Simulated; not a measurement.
# A computed series for SrHfO3: response to strain

Consider SrHfO₃ in the cubic perovskite structure (space group Pm-3m, No. 221; a = 4.106 Å). Axes: x, y, z lie along the cube axes.

Strains are applied to the cell and any free atomic positions relax; under biaxial strain the out-of-plane vector relaxes too.

Levels (PAW): PBEsol (420 eV, no spin-orbit coupling); HSE06 (420 eV, no SOC).

Band gaps by level, all at the geometries relaxed with PBEsol:

```csv
case,PBEsol,HSE06
base,3.72 eV,5.38 eV
"biaxial strain +0.76 %, plane normal [001], relaxed out of plane",3.66 eV,5.31 eV
"biaxial strain −4.77 %, plane normal [111], relaxed out of plane",3.28 eV,4.93 eV
tensor shear ε_xy = −2.56 %,3.48 eV,5.12 eV
tensor shear ε_yz = −0.48 %,3.68 eV,5.34 eV
```

Single points use the geometry relaxed with PBEsol. HSE06 was sampled on its mesh, a few special points and the semilocal edge points, so its gap is an upper bound. With Hf present, leaving out spin-orbit coupling can change the band edges. No phonon test of stability was made. Many cubic perovskites are stable only at high temperature; tilts and polar distortions were not tested.
